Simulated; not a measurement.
Take MoSi2 (space group I4/mmm, No. 139; relaxed with 0.1 eV smearing) as the base.

```
CELL_PARAMETERS angstrom
     -1.60843     1.60843     3.93738
      1.60843    -1.60843     3.93738
      1.60843     1.60843    -3.93738
ATOMIC_POSITIONS crystal
  Mo 0.00000 0.00000 0.00000
  Si 0.33507 0.33507 0.00000
  Si 0.66493 0.66493 0.00000
```

Cartesian axes are those of the cell as printed.

Calculations: PBE (PAW; 420 eV plane waves; scalar-relativistic without spin-orbit coupling), earlier PAW set.

Strains are applied to the cell and any free atomic positions relax; under biaxial strain the out-of-plane vector relaxes too; under stress the whole cell relaxes.

One change was made to it. Results:

The energy hardly moves; the volume per atom is nearly the same (13.58 Å³ against 13.57 Å³).

Task: Which change produced these results?
(A) biaxial strain +2.18 %, plane normal [001], relaxed out of plane
(B) isotropic strain −5.83 %
(C) uniaxial stress, 0.5 GPa compression along z
(D) uniaxial strain ε_yy = −1.24 %

Result: C, uniaxial stress, 0.5 GPa compression along z. For comparison, the energy relative to the base in the other runs: isotropic strain −5.83 % gives +0.327 eV/atom; uniaxial strain ε_yy = −1.24 % gives +2.6 meV/atom; biaxial strain +2.18 %, plane normal [001], relaxed out of plane gives +18 meV/atom.

Stability under load was not tested beyond the relaxation. The final runs are not spin-polarised.
